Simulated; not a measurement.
## A computed series for Ca: response to strain

Consider Ca in the fcc (Cu type) structure (space group Fm-3m, No. 225; a = 5.456 Å; relaxed with 0.1 eV smearing). Axes: x, y, z lie along the cube axes.

Strains are applied to the cell and any free atomic positions relax.

Computed with PBEsol, scalar-relativistic without spin-orbit coupling.

Notes on the quantities. energy relative to the base: free energy F; pressure: mean of the normal stresses, compression positive.

```json
[
 {"change": "base", "energy relative to the base": "0 meV/atom", "volume per atom": "40.60 Å³", "pressure": "0.0 GPa"},
 {"change": "uniaxial strain ε_zz = −3.00 %", "energy relative to the base": "…", "volume per atom": "39.38 Å³", "pressure": "0.6 GPa"},
 {"change": "uniaxial strain ε_zz = −2.50 %", "energy relative to the base": "…", "volume per atom": "39.58 Å³", "pressure": "0.5 GPa"},
 {"change": "uniaxial strain ε_zz = −2.00 %", "energy relative to the base": "+1.2 meV/atom", "volume per atom": "39.79 Å³", "pressure": "0.4 GPa"},
 {"change": "uniaxial strain ε_zz = −1.50 %", "energy relative to the base": "+0.7 meV/atom", "volume per atom": "39.99 Å³", "pressure": "0.3 GPa"},
 {"change": "uniaxial strain ε_zz = −1.00 %", "energy relative to the base": "+0.3 meV/atom", "volume per atom": "40.19 Å³", "pressure": "…"},
 {"change": "uniaxial strain ε_zz = +0.50 %", "energy relative to the base": "+0.1 meV/atom", "volume per atom": "40.80 Å³", "pressure": "-0.1 GPa"},
 {"change": "uniaxial strain ε_zz = +1.00 %", "energy relative to the base": "+0.3 meV/atom", "volume per atom": "41.00 Å³", "pressure": "-0.2 GPa"},
 {"change": "uniaxial strain ε_zz = +2.00 %", "energy relative to the base": "+1.1 meV/atom", "volume per atom": "41.41 Å³", "pressure": "-0.3 GPa"},
 {"change": "uniaxial strain ε_zz = +2.50 %", "energy relative to the base": "+1.8 meV/atom", "volume per atom": "41.61 Å³", "pressure": "-0.4 GPa"}
]
```

Problem. What belongs in the blanks?

Solution. 
- uniaxial strain ε_zz = −3.00 %, energy relative to the base: +2.7 meV/atom
- uniaxial strain ε_zz = −2.50 %, energy relative to the base: +1.9 meV/atom
- uniaxial strain ε_zz = −1.00 %, pressure: 0.2 GPa

No phonon test of stability was made.
